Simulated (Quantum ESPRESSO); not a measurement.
**A short convergence ladder for BaTiO3 (Pm-3m, 5 atoms in the cell)**

```yaml
crystal:
  lattice:
    - [4.01200, 0.00000, 0.00000]
    - [0.00000, 4.01200, 0.00000]
    - [0.00000, 0.00000, 4.01200]
  atoms:
    - { symbol: Ba, position: [0.00000, 0.00000, 0.00000] }
    - { symbol: Ti, position: [0.50000, 0.50000, 0.50000] }
    - { symbol: O, position: [0.50000, 0.00000, 0.50000] }
    - { symbol: O, position: [0.00000, 0.50000, 0.50000] }
    - { symbol: O, position: [0.50000, 0.50000, 0.00000] }
```

Base method: PBE, PseudoDojo standard norm-conserving (PBE) pseudopotentials (plane waves; Quantum ESPRESSO 7.5).

Base settings: ecutwfc = 85 Ry; occupations = smearing; smearing = fermi-dirac; degauss = 0.000734986 Ry; potentials = {Ba: Ba.upf, Ti: Ti.upf, O: O.upf}; K_POINTS = automatic 3 3 3 0 0 0; conv_thr = 1e-10 Ry; mixing_beta = 0.3.

**Zone-centre phonons against the cutoff**

In this ladder: occupations = fixed; smearing = default; degauss = default; nbnd = 24; ph.x.tr2_ph = 1e-14; ph.x.fildyn = dyn.G; ph.x.epsil = true; dynmat.x.fildyn = dyn.G; dynmat.x.asr = simple.

The mesh stays at the base's 3×3×3, so the ladder's end is converged at best in the cutoff alone. This mesh is too coarse for the response to electric fields: the Born charges and ε∞ below come out well above those of a dense mesh.

Frequencies are those of the unrelaxed cell, without the LO-TO term of polar crystals. Cubic BaTiO3 is unstable in PBE: its ferroelectric soft mode at the zone centre is imaginary and isn't tabulated, so the lowest frequency below is that of the real optical modes.

Only quantities that move along the ladder and can be compared are tabulated.

| ecutwfc | highest zone-centre frequency (cm⁻¹) | lowest real optical frequency (cm⁻¹) | largest Born charge (mean of the diagonal) (e) | mean ε∞ |
|---|---|---|---|---|
| 42 Ry | 453.0 | 184.2 | 8.029 | 7.547 |
| 59 Ry | 451.3 | 165.3 | 8.949 | 8.367 |
| 85 Ry | 446.6 | 165.7 | 8.981 | 8.442 |
| 102 Ry | 447.0 | 165.9 | 8.982 | 8.442 |

Coarsest ecutwfc that holds the lowest real optical frequency within 5 cm⁻¹ of the last step, with all finer ones: 59 Ry; the step before is off by 18 cm⁻¹.

Coarsest ecutwfc that holds the largest Born charge (mean of the diagonal) within 0.01 e of the last step, with all finer ones: 85 Ry; the step before is off by 0.033 e.

Coarsest ecutwfc that holds the highest zone-centre frequency within 5 cm⁻¹ of the last step, with all finer ones: 59 Ry; the step before is off by 6.0 cm⁻¹.

On the base run: the starting cell has typed, rounded lattice constants, without a prior relaxation at this level. Its lattice was rescaled by up to half a per cent. Spin polarisation is off, so a magnetic state, if there is one, cannot be reached.
